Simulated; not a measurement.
## Cohesive energy of CsCl-type TlI (high-temperature phase) at several levels of theory

No measured value is used here.

```tsv
level (code)	value (eV/atom)	cell (Å³/atom)
LDA	2.88	33.54
PBE	2.29	39.35
r²SCAN	2.41	38.24
HSE06	2.26	38.86
PBE0	2.26	38.73
```

Density-functional levels without +SOC have no spin–orbit coupling, which shifts binding energies of heavy elements. Each level is taken at its own relaxed cell. Cutoffs and k meshes differ between the levels. The program's density-functional and Hartree–Fock values are scalar-relativistic unless marked +SOC, with PAW data made under PBE.

The program is an electronic-structure code.
